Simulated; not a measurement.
**A computed series for HgTe: pressure series**

The reference is HgTe in the zinc blende structure (space group F-43m, No. 216; a = 6.651 Å).

Cell and atoms are relaxed at each pressure.

The values are results of PBE (plane waves to 420 eV, PAW, no SOC), earlier PAW set, not measurements.

Only one of these has a band gap. Which?
A. pressure 45 GPa
B. pressure 9 GPa
C. pressure 18 GPa

A, pressure 45 GPa. Computed: pressure 45 GPa: 0.16 eV; pressure 18 GPa: zero; pressure 9 GPa: zero

With Hg and Te present, leaving out spin-orbit coupling can change the band edges. Load acts through the strain it causes; cell and atoms are relaxed under it. No phonon test of stability was made. Real HgTe leaves the zinc blende structure well below 9 GPa; the denser phases were not computed, so all three compressed cells are hypothetical. All final runs are without spin polarisation. At ambient pressure zinc blende HgTe really is a zero-gap semimetal. PBE tends to make gaps too small, so the pressure at which one opens here is uncertain.

The program is an electronic-structure code.
